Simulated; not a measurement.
Results of rVV10 (PAW) for rock-salt TbN.

Run with plane-wave cutoff 500 eV, spin-polarised with parallel moments, scalar-relativistic PAW data made under PBE.

Computed at the level's own relaxed cell.

Task: Estimate the volume per atom and lattice parameter a that the calculation returns.

Result: 
- volume per atom = 15.03 Å³/atom
- lattice parameter a = 4.935 Å

Measured, for comparison: equilibrium volume per atom 14.90 Å³/atom (temperature not stated, no zero-point or thermal correction; as tabulated in Natali et al. (2013), arXiv:1208.2410). Computed (rounded) less measured: equilibrium volume per atom +0.9 %.

Note: the magnetic order was assumed, not searched for or taken from measurement; the 4f shell is treated without U or exact exchange, so its levels and filling can be wrong.

Spin–orbit coupling is not included.

Cost on a shared machine: about 60 core-seconds (a rough figure).

The program is an electronic-structure code.
